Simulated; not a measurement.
**Mg2Sn: response to strain**

The reference is Mg₂Sn (space group Fm-3m, No. 225; a = 6.818 Å; relaxed with 0.1 eV smearing). Axes: x, y, z lie along the cube axes.

Strains are applied to the cell and any free atomic positions relax; under biaxial strain the out-of-plane vector relaxes too; under stress the whole cell relaxes.

Computed with PBE (plane waves to 420 eV, PAW, scalar-relativistic without spin-orbit coupling).

Notes on the quantities. energy relative to the base: free energy F.

| change | energy relative to the base | space group | volume per atom |
|---|---|---|---|
| base | 0 meV/atom | Fm-3m (No. 225) | 26.41 Å³ |
| biaxial strain +3.86 %, plane normal [001], relaxed out of plane | +17 meV/atom | I4/mmm (No. 139) | 27.67 Å³ |
| biaxial strain −1.57 %, plane normal [111], relaxed out of plane | +3.8 meV/atom | R-3m (No. 166) | 25.80 Å³ |
| biaxial strain −1.20 %, plane normal [111], relaxed out of plane | +2.2 meV/atom | R-3m (No. 166) | 25.94 Å³ |
| isotropic strain −0.86 % | +2.3 meV/atom | Fm-3m (No. 225) | 25.73 Å³ |
| isotropic strain −0.74 % | +1.7 meV/atom | Fm-3m (No. 225) | 25.82 Å³ |
| isotropic strain +0.52 % | +0.8 meV/atom | Fm-3m (No. 225) | 26.82 Å³ |
| uniaxial strain ε_zz = −0.48 % | +0.1 meV/atom | I4/mmm (No. 139) | 26.28 Å³ |
| uniaxial stress, 2 GPa tension along z | … | I4/mmm (No. 139) | … |
| uniaxial stress, 0.5 GPa compression along z | +0.4 meV/atom | I4/mmm (No. 139) | 26.30 Å³ |

Task: What belongs in the blanks?

Result: 
- uniaxial stress, 2 GPa tension along z, energy relative to the base: +5.9 meV/atom
- uniaxial stress, 2 GPa tension along z, volume per atom: 26.88 Å³

Stability under load was not tested beyond the relaxation.

The program is a quantum-chemistry and plane-wave code.
